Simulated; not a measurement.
## Amorphous carbon, 512 atoms, cooled at 50 K/ps under 6 GPa

Prepared with LCBOP (C.lcbop) (LAMMPS): heated to 4700 K at 1.8 g/cm3, cooled to 500 K at 50 K/ps under 6 GPa, released and minimised. Geometry as solved with PBE, support functions at accuracy medium on the grid of 420 eV (unnamed code).

Geometry partly relaxed: the largest remaining force component is 1.503 eV/Å.

```xyz
512
Lattice="16.79 0.00 0.00 0.00 16.79 0.00 0.00 0.00 16.79" Properties=species:S:1:pos:R:3 pbc="T T T"
C     16.47     3.49     5.62
C     16.23     2.05     5.74
C      0.24     4.33     4.75
C      6.33     1.06     1.85
C     15.85    15.14     4.55
C      3.08     2.14     5.26
C     16.78     5.78     5.12
C      2.37     1.84     8.56
C     16.32    17.16     7.54
C     16.28     1.70     7.16
C      1.35     2.07     9.48
C      3.67     2.48     8.42
C      2.56    17.25     8.10
C      3.09    16.36     9.09
C     15.62     2.75     8.06
C     16.49     5.58    10.17
C     15.94     1.27    10.39
C      0.61    16.51    12.04
C      5.28    14.25    11.87
C      4.70    14.39    13.10
C      2.19    15.48    16.44
C      1.46    16.50    15.53
C     15.73     4.88    13.34
C     15.33     3.32    15.60
C     16.76    16.59    16.17
C     16.81     1.17    16.71
C     16.62     4.20    15.57
C      0.96     3.30    15.62
C      2.16     5.68     2.25
C      1.04     5.42     1.41
C     16.20     3.60     1.69
C     16.82     4.73     2.40
C     15.91     5.87     2.76
C      1.91     8.69     3.89
C      2.42     8.52     2.54
C      4.03    10.19     7.17
C      1.47     7.91     5.00
C      1.39     6.49     5.14
C      0.56     8.50     6.07
C      3.60    11.41     6.66
C     15.79     8.41    10.17
C     16.90     7.98     9.51
C      3.48     7.79     6.86
C      3.79     8.10     9.70
C      0.60     6.64     9.79
C      1.96     6.47     9.81
C      0.54     9.19     8.59
C     13.98     5.37    10.04
C     16.81     4.26     9.77
C      3.87     4.53    12.53
C      3.40     6.78    12.59
C      3.51     8.10    12.37
C     16.88     6.56    14.66
C      3.64     6.63    15.11
C     11.50     5.79    11.92
C      1.08     6.53    15.68
C     14.53     2.92    16.67
C     13.57     1.69    16.64
C      2.29     7.26    15.31
C      2.14     8.57    14.97
C      3.27     6.32     1.63
C      3.57     7.73     1.92
C     14.17     7.26     1.52
C      1.53     9.20     1.63
C      1.59    10.14     4.10
C      5.18     9.11     5.61
C      5.23    10.60     3.64
C     17.00    11.85     5.13
C      4.05     8.97     6.35
C      5.90    10.17     4.95
C     14.31    12.12     8.45
C     14.83    12.83     6.11
C      1.17     8.54     7.36
C      1.46    13.73    11.20
C     15.29    12.58     7.43
C      0.87    13.18     6.90
C     16.39    12.22     9.95
C     16.89    13.05    10.96
C     13.65    13.46     9.16
C     14.11    13.05    10.42
C     13.54     4.32    11.13
C     16.53     7.63    13.67
C     10.71    11.44    10.82
C      4.08     8.80    13.58
C     16.81     8.98    13.90
C     16.34    10.08    13.11
C     15.81     7.23    12.49
C     16.26    13.06    14.17
C     14.88     7.85    17.28
C     16.88     8.69     1.85
C      3.27    13.42    16.11
C      3.71    12.25     2.62
C      1.88     9.92     0.40
C      5.94    10.32     2.48
C      0.69    10.14    16.34
C      2.74    10.89     4.47
C     16.99    12.38     0.86
C     16.10    13.83     4.22
C      0.93     4.17     3.46
C      1.25     2.75     2.87
C     15.84    12.80     5.13
C      1.31    12.20     5.92
C     17.00    13.62     3.05
C     16.77    16.24     6.49
C     12.32    12.84     6.66
C      1.58    14.47     7.04
C      1.35    15.73     6.58
C      2.31    16.83     6.78
C      4.16    12.59     7.22
C      3.38    13.26     8.25
C     13.61    17.11     9.98
C     15.06    17.20     9.72
C     14.89    11.95     9.90
C      0.50    16.09    13.26
C      0.57     1.02    10.12
C      1.00    16.48    10.78
C     17.34    12.06    13.94
C      1.57    15.86    14.19
C     16.67    15.44    17.09
C      1.03    14.65    17.01
C      2.92    11.71    14.17
C      1.97    12.78    16.02
C      1.08    13.23    17.01
C      1.23    14.66     2.78
C      3.93    11.15     3.63
C      3.55    13.66     3.06
C      3.35     1.98     3.84
C      2.11     5.15     3.53
C      4.74     1.85     3.51
C      5.68     2.68     4.21
C      8.20    14.95     3.99
C      8.80     4.06     3.66
C      5.13    16.14     5.22
C      2.37    15.12     9.31
C      4.61    17.25     5.89
C      4.91     3.65     5.05
C      0.87    17.00     1.93
C      4.34    16.61     9.79
C      3.88     3.00     5.92
C      8.64     3.69     9.20
C      4.76     1.06    10.21
C      4.09     2.26     9.83
C      1.27     3.54     9.77
C      2.46     4.04    10.28
C      1.60    15.09    10.45
C      3.94     3.19    12.16
C      3.54     3.10    10.77
C      3.51     5.66     0.43
C      4.71     2.35    13.06
C      5.05     2.65    14.53
C      1.94     1.18    15.56
C      3.06     2.03    15.65
C      4.41    16.36    16.51
C      5.21     0.80    16.46
C      4.56     1.77    15.60
C     11.42     9.52     2.82
C      6.52     0.73    17.24
C      8.13     5.16     1.39
C      2.39     3.50    15.86
C      6.99     2.46     3.84
C      7.23     1.96     2.49
C      3.79     5.77     5.48
C      8.21     6.58     1.70
C      7.09     6.39     4.16
C      4.36     2.51     7.23
C      4.20     6.55     6.59
C      2.56     5.70     4.81
C      6.52     8.78     5.12
C      4.89     5.00     4.94
C      5.54     6.50     7.13
C      6.58     5.84     6.31
C      7.26     7.77     8.30
C      8.63     3.99    10.61
C      8.65     5.31    11.08
C      2.73     7.41     9.10
C      2.36     7.85     7.70
C      2.57     5.41    10.63
C      3.97     6.33    13.82
C      5.52     8.58    13.62
C      6.08     9.16    12.42
C      2.51     4.70    16.60
C      6.83     5.85    16.12
C      3.22     5.61    11.80
C     17.45    11.02    12.85
C      4.36     6.24    16.25
C      5.82     7.38     1.01
C      5.71     6.53    16.72
C      9.17     8.75     1.14
C      8.12     2.80     1.78
C      8.40     4.11     2.31
C      4.73     8.30     1.43
C      7.03     7.42     1.65
C      7.30     9.78     2.39
C      7.08     8.37     2.72
C      5.56    13.36    16.89
C      6.87    15.00    14.35
C      6.85     7.86     3.95
C      7.66     8.97     6.10
C     10.92    10.79     2.26
C      9.02    12.30     2.78
C      6.70    11.41     5.16
C      8.10    11.13     4.93
C      8.99    12.02     4.23
C     10.19    12.54     4.84
C      5.83     7.49     8.13
C      4.88     8.43     8.78
C     16.64    12.56     7.71
C      2.42    10.71     9.85
C      3.30     8.76    11.08
C      2.51     9.87    11.08
C      1.32    10.51     9.05
C      7.56    10.62     9.82
C      5.86    10.23    11.63
C      3.04    10.46    16.63
C      2.76    11.91    12.65
C      3.27     9.34    14.53
C      1.89    10.78    12.20
C      0.79     9.20    15.14
C      3.26    10.65    15.09
C      9.24    14.74    12.99
C      8.63     9.96     1.89
C      9.62    12.79    16.79
C      4.01    12.03     1.30
C      4.20    13.09    17.07
C      3.30    16.03    17.32
C      3.15    16.09     2.05
C      4.35    16.41     2.83
C      4.47    15.70     4.01
C      4.47    14.21     3.95
C      6.08    13.33     8.29
C      2.30     1.80     2.91
C      2.18     0.51     2.24
C      2.55    11.58     5.68
C      4.00    12.77     9.42
C      5.38    13.31     9.48
C      5.48    14.34    10.55
C      3.69    11.50     9.83
C      5.73     1.51    12.54
C      3.12    17.55     5.77
C      2.50    13.27    12.14
C      9.13     9.76    13.01
C      9.36     9.63    11.53
C      3.23    14.25    13.01
C     10.16    16.27    11.38
C      8.26     9.66    10.62
C     12.04    14.75    16.60
C      2.54    14.92    14.09
C      3.20    14.73    15.41
C      4.96     9.77     1.44
C      1.71    12.27    14.75
C      4.50    15.49    15.36
C     10.56    17.06    12.50
C      9.09    15.82    13.91
C      7.83    16.04    14.51
C      2.59    14.70     2.58
C      5.12     0.86     2.61
C      8.91     1.75     4.94
C      9.94     0.77     5.07
C     10.75     5.54     3.98
C     11.88     4.63     3.74
C      5.58    13.84     4.83
C     11.95     1.77     5.79
C     11.25     1.38     4.71
C     11.07     5.71     9.59
C      2.48    14.23     8.16
C      8.58     2.34     8.85
C     11.85     4.99     8.73
C     10.87     4.06     8.06
C      9.77     1.82     8.27
C     10.31     0.93     9.25
C      7.62     1.47     9.51
C      7.17     1.55    10.81
C      6.53    16.03     8.96
C      7.50     1.75    14.51
C      5.85     1.20    11.17
C     12.63     3.12    11.12
C      7.12     1.75    13.07
C     11.75     2.53    15.18
C      7.35     3.04    15.17
C      7.96     3.54    16.33
C     10.43    16.42    13.83
C      7.76     0.63    16.62
C      8.55     2.59    17.26
C     11.93     3.88    15.58
C      9.01     1.22    17.13
C     12.43     2.48     2.71
C     10.63     7.26     2.38
C     11.05     6.93     3.77
C      9.45     5.24     4.21
C      8.39     6.03     4.86
C     11.40     9.20     4.21
C     10.79    10.07     5.11
C      8.03     5.78     6.17
C      8.99     5.59     7.21
C      6.13     5.73     4.95
C      9.44     8.04     7.58
C      9.43     4.60     8.33
C      8.48     6.72    13.06
C      9.59     6.65     7.85
C      9.70     5.85     9.09
C      7.86     2.07    11.98
C      8.99     2.89    11.56
C      8.58     6.28     9.98
C      7.83     7.40     9.66
C      6.45     6.03    14.73
C      5.86     4.87    14.19
C      4.65     5.13    13.52
C      9.18     7.50    14.02
C      6.14     3.58    14.63
C     10.74     5.72    14.26
C      7.14     7.19    12.86
C      6.26     7.35    13.95
C      7.64     4.88    16.85
C     10.11     6.87    14.84
C     10.31     7.43    16.16
C      9.52     8.66    16.58
C     11.77     7.78     4.60
C     12.89     7.81     1.78
C      9.31     7.41     1.87
C     11.65     7.17     1.45
C      9.51    11.03     2.19
C      9.92     9.77     6.20
C     12.54    12.82     1.41
C     12.14    11.47     1.81
C     10.36     9.01     7.33
C     11.17    11.70     9.43
C      8.56     9.99     5.75
C      6.02    12.65     5.59
C      8.03     8.24     7.26
C     10.98    11.48     5.43
C     11.04    13.04     8.83
C      8.59    15.81     7.42
C      8.04    11.61     9.03
C     11.68     9.28     8.02
C      4.74     9.88     8.44
C      4.89    10.69     9.58
C      7.62     8.36    10.72
C      6.95     8.12    11.89
C     14.49    13.83    11.47
C     15.88    13.60    11.85
C      9.13     8.89    14.12
C      9.26     9.57    15.39
C      8.70    13.51    13.35
C      9.12    11.08    13.58
C      4.16    10.66     0.79
C      8.93    12.18    15.85
C      7.62    13.67    14.30
C     11.35    15.93    16.08
C     14.41     9.28    15.27
C     15.29    10.67    17.20
C      7.68    12.96    15.48
C      6.69    13.13    16.44
C      5.39    15.05    14.32
C      9.33    14.40     3.51
C      9.44    13.50     2.31
C     10.67     1.13     2.25
C     10.24    13.96     4.66
C     13.76     1.90     2.91
C      5.52    12.81     7.06
C      6.13    15.09     5.32
C      8.18    12.73     8.47
C      6.39     1.18     7.48
C      5.27     1.36     6.80
C     10.83     2.72     7.72
C      8.44    16.01     6.05
C      7.55    15.37     5.14
C      5.48    15.65     9.83
C      6.81    17.48     8.64
C      6.13    10.59    10.35
C     10.16    13.77    11.03
C      7.53    15.26     8.31
C      7.44    13.86     8.33
C      9.92    14.91    11.79
C     11.49    15.94    14.64
C     10.05    12.45    11.59
C     10.76     1.62    12.73
C      9.30    12.31    12.85
C     10.16    13.51     0.99
C     10.29     0.82     1.01
C     11.22     0.43    16.68
C     11.65    13.80     0.78
C     13.94    13.18     1.61
C      7.67     0.57    15.15
C      8.34     2.84     4.39
C     11.38     1.63     3.29
C     15.40     1.55     4.61
C      0.76     1.96    15.79
C     16.11     6.55     3.97
C     15.44     0.52     3.67
C     15.68    15.70     5.89
C     14.27     2.43     4.15
C     13.72     3.43     5.03
C     11.98     2.01     7.12
C     13.14     1.87     7.99
C     14.23     2.61     7.52
C     15.42     7.49    11.20
C     14.47    15.61     8.04
C     15.77     3.27     9.44
C     10.03    16.48     9.99
C     10.28     2.54    11.70
C     11.49     1.60     9.77
C     13.37     2.42    12.01
C     14.59     3.29    11.80
C     16.39     5.23    14.50
C     14.22     1.62    14.11
C     15.20     3.60    13.14
C     11.78     1.95    13.79
C     13.07     1.74    13.24
C     12.22     1.57    16.22
C     14.75    11.75    15.31
C     14.95     2.85    14.29
C     14.96     3.68     1.11
C     15.19    13.00    15.20
C     17.06     2.52     1.90
C     12.41     4.14    16.87
C     12.74     4.46     1.31
C     12.16     3.83     2.55
C     13.13     5.81     5.56
C     12.62     7.16     5.59
C     17.10    10.75     4.30
C     14.28     3.45     6.39
C     15.55     4.23     6.47
C     14.33     6.23     6.23
C     13.75     7.54     6.73
C     12.89     4.62     4.74
C     13.25     5.72     8.91
C     13.13     7.18     8.20
C     16.08    10.07     8.53
C     15.18     6.01    10.80
C     10.75    10.01    11.15
C     11.44     6.59    10.65
C     11.76     7.86    10.25
C     11.36     2.62    10.68
C     13.08     9.25    11.86
C     11.84     9.11    11.07
C     12.88     5.36    12.11
C      9.13     5.77    12.37
C     10.48     5.55    12.81
C     13.26     8.54    13.18
C     13.30     7.24    13.76
C     11.74     5.21    15.06
C     12.41     6.27    15.90
C     13.39     7.11    15.27
C     14.18     8.09    15.99
C     14.16     4.79     1.50
C     14.71     5.98     2.00
C     11.44     6.93    16.85
C     15.94     8.46     5.73
C     14.77    10.52    15.85
C     16.14     8.85     3.16
C     14.52    10.59     1.51
C     16.37    12.90     2.08
C     16.02    10.31     3.45
C     15.11    11.08     2.76
C     15.87     7.94     4.21
C     11.37    13.52     7.49
C     14.83     8.67     6.65
C     10.51    14.02     9.69
C     13.86    10.76     7.81
C      0.14    11.44     8.78
C     14.88     9.85     7.58
C     15.63     5.62     6.21
C     10.14    15.31     9.21
C      9.91    15.41     7.83
C     11.65    10.64     8.68
C     15.41     9.70     9.82
C     14.70    10.60    10.50
C     14.11    10.20    11.76
C     13.68     6.10    12.87
C     15.16     5.91    12.45
C     12.26     8.07     8.79
C     14.14     9.39    13.90
C      9.12    10.94    15.06
C     16.24     8.26    17.43
C      1.15     5.45    16.72
C     16.63    11.14    17.08
C     12.62     9.15     2.09
C     13.12    10.41     1.71
C     14.96    12.51     2.39
C     12.44    10.51     7.43
C     11.92    11.49     6.45
C     14.65    16.67     1.35
C     16.25    16.12     3.62
C     16.93     1.29     1.29
C     15.37    15.30     0.99
C     13.42    13.42     6.05
C     14.51     0.68     2.58
C     14.49    15.47     6.61
C     10.74    14.68     6.97
C     10.54    14.99     5.57
C     13.64    14.73     5.85
C     15.39    16.58     8.51
C     13.71    14.89     9.08
C     13.46    15.64    10.37
C      9.76    16.28     5.44
C     12.84     1.22     9.27
C     16.14    14.02    13.19
C     13.56    15.50    13.13
C     13.69    15.05    11.65
C     15.37     2.63    10.62
C     14.91    10.15    12.97
C     15.98    15.42    13.47
C     14.79    16.02    13.65
C     14.80    17.23    14.49
C     12.68    15.25    14.27
C     13.12    14.58    15.56
C     15.32    17.00    15.80
C     14.40     0.48    16.90
C     16.86     8.83    16.33
C     17.23    15.88     2.69
C     14.54    14.16     0.69
C     14.30    13.95    15.98
```
